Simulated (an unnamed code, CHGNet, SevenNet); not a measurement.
**BeSO₄ (I-4, No. 82): lattice constant a by level of theory**

No measured value is used here.

```
level (code)               value (Å)
------------------------  ----------
CHGNet 0.3.0 (CHGNet)          4.548
CHGNet-r²SCAN (CHGNet)         4.457
SevenNet-l3i5 (SevenNet)       4.630
LDA (unnamed code)                   4.430
PBE (unnamed code)                   4.606
PBEsol (unnamed code)           (withheld)
PBE-D3(BJ) (unnamed code)            4.484
PBE-D4 (unnamed code)                4.469
r²SCAN (unnamed code)           (withheld)
r²SCAN-D4 (unnamed code)        (withheld)
r²SCAN+rVV10 (unnamed code)          4.422
```

**Question.** Fill in the missing entries.

**Answer.** 
- PBEsol (unnamed code), value (Å): 4.535
- r²SCAN (unnamed code), value (Å): 4.493
- r²SCAN-D4 (unnamed code), value (Å): 4.440

The unnamed code's density-functional and Hartree–Fock values are scalar-relativistic unless marked +SOC, with PAW data made under PBE.

Machine-learned potentials (CHGNet 0.3.0, CHGNet-r²SCAN, SevenNet-l3i5) are trained on DFT data, which may include these solids.
